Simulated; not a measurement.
cubic SrZrO3 (1 1 1) on 4H silicon carbide (0 0 1), 2 anions of the cut taken off so that formal charges cancel (film strained to the substrate, started from cuts of the bulks and a machine-learned relaxation; metallic at this level, with no gap by band count; slabs Si32C32 and Sr5Zr4O13, which can lie off the formulas)

A periodic stack without vacuum, cubic SrZrO3 (1 1 1) on 4H silicon carbide (0 0 1), 2 anions of the cut taken off so that formal charges cancel (film strained to the substrate, started from cuts of the bulks and a machine-learned relaxation; metallic at this level, with no gap by band count; slabs Si32C32 and Sr5Zr4O13, which can lie off the formulas): substrate slab Si32C32, film Sr5Zr4O13, surface cells [[0, 2], [-2, 0]] and [[0, -1], [1, -1]], film strained by +4.9 and +4.9 %, outermost planes Si/C and OSr/OSr as cut, which need not be the usual terminations and can put a slab off its formula.

The start was prepared with a machine-learned potential, and the result is one local minimum, with the in-plane cell held and forces under 0.04 eV/Å; the film can end far from its bulk form.

All values below come from PBE (plane waves to 420 eV, PAW). No spin–orbit coupling; PBE gaps are too small against experiment. Its k-point mesh 4×4×1, Fermi–Dirac width 0.05 eV.

- interface area: 33.2 Å²
- period: 33.34 Å
- heights between the nearest atoms of the two slabs at the two interfaces: 2.01 and 1.51 Å
- Si–Sr contacts across the interfaces within 1.22 times the sum of covalent radii: 3, mean 3.32 Å
- C–Sr contacts across the interfaces within 1.22 times the sum of covalent radii: 3, mean 2.99 Å
- Si–Zr contacts across the interfaces within 1.22 times the sum of covalent radii: 1, mean 3.46 Å
- O–Si contacts across the interfaces within 1.22 times the sum of covalent radii: 1, mean 1.67 Å
- two interfaces: unlike, so that offsets are their mean
- spin-polarised check at this geometry: keeps a moment, energy -0.01 eV
- slope of the mean potential energy in the substrate: -7.8 MV/cm × e

```
CELL_PARAMETERS angstrom
      6.18415     0.00151     0.22421
      3.09357     5.35931     0.03435
      1.97264    -1.81985    33.46832
ATOMIC_POSITIONS crystal
  Si 0.04281 0.52647 0.10726
  Si 0.54780 0.52758 0.10712
  Si 0.04526 0.02707 0.10861
  Si 0.54323 0.02965 0.11061
  Si 0.93306 0.59435 0.26032
  Si 0.43252 0.59484 0.26038
  Si 0.93333 0.09407 0.26023
  Si 0.43273 0.09448 0.26029
  Si 0.15454 0.22895 0.18460
  Si 0.65529 0.22946 0.18471
  Si 0.15647 0.72656 0.18368
  Si 0.65567 0.72713 0.18471
  Si 0.44955 0.28005 0.03634
  Si 0.99629 0.20355 0.03069
  Si 0.43996 0.88313 0.03412
  Si 0.88912 0.86787 0.03302
  C  0.00081 0.55229 0.16509
  C  0.50537 0.55251 0.16506
  C  0.00168 0.05463 0.16572
  C  0.50220 0.05373 0.16714
  C  0.89107 0.61914 0.31757
  C  0.39017 0.61985 0.31765
  C  0.89123 0.11879 0.31751
  C  0.39045 0.11924 0.31758
  C  0.11256 0.25356 0.24191
  C  0.61302 0.25387 0.24206
  C  0.11359 0.75247 0.24139
  C  0.61323 0.75266 0.24203
  C  0.39015 0.35322 0.09196
  C  0.89523 0.34792 0.08635
  C  0.39253 0.85725 0.09094
  C  0.88813 0.85533 0.09045
  Si 0.82146 0.66028 0.41167
  Si 0.32184 0.65937 0.41238
  Si 0.81875 0.16046 0.41222
  Si 0.32290 0.16025 0.41227
  Si 0.71637 0.71637 0.56388
  Si 0.19569 0.75585 0.56837
  Si 0.71808 0.22053 0.55996
  Si 0.20660 0.21658 0.56453
  Si 0.93288 0.35916 0.48666
  Si 0.42708 0.36424 0.48982
  Si 0.93225 0.85729 0.48778
  Si 0.43536 0.85812 0.48832
  Si 0.21073 0.46051 0.33629
  Si 0.71033 0.46040 0.33615
  Si 0.21002 0.96097 0.33650
  Si 0.71037 0.96072 0.33610
  C  0.78006 0.68435 0.46843
  C  0.27949 0.68532 0.46996
  C  0.77507 0.18533 0.46976
  C  0.28138 0.18468 0.46975
  C  0.73429 0.65416 0.61774
  C  0.03898 0.96643 0.61789
  C  0.87957 0.43531 0.62712
  C  0.05539 0.17996 0.61526
  C  0.89403 0.38063 0.54256
  C  0.37726 0.39749 0.55221
  C  0.88915 0.88091 0.54511
  C  0.39922 0.88068 0.54509
  C  0.16884 0.48524 0.39365
  C  0.66803 0.48513 0.39356
  C  0.16720 0.98622 0.39425
  C  0.66826 0.98531 0.39330
  Sr 0.79289 0.88925 0.68748
  Zr 0.12454 0.25361 0.73049
  O  0.82073 0.48340 0.70839
  O  0.39003 0.26598 0.69783
  Sr 0.45211 0.55932 0.75300
  Zr 0.82935 0.88880 0.79265
  O  0.06845 0.49705 0.77697
  O  0.53198 0.96817 0.76590
  O  0.04047 0.95831 0.74370
  Sr 0.19299 0.20234 0.83126
  Zr 0.50903 0.56877 0.85982
  O  0.67702 0.26809 0.81817
  O  0.19715 0.78796 0.82986
  O  0.66987 0.78891 0.84342
  Sr 0.87847 0.89425 0.89552
  Zr 0.20390 0.20454 0.93137
  O  0.29414 0.86027 0.91160
  O  0.82326 0.35406 0.89734
  O  0.26833 0.42585 0.89167
  Sr 0.52696 0.51373 0.95959
  O  0.52191 0.11290 0.94997
  O  0.96125 0.31912 0.98539
```
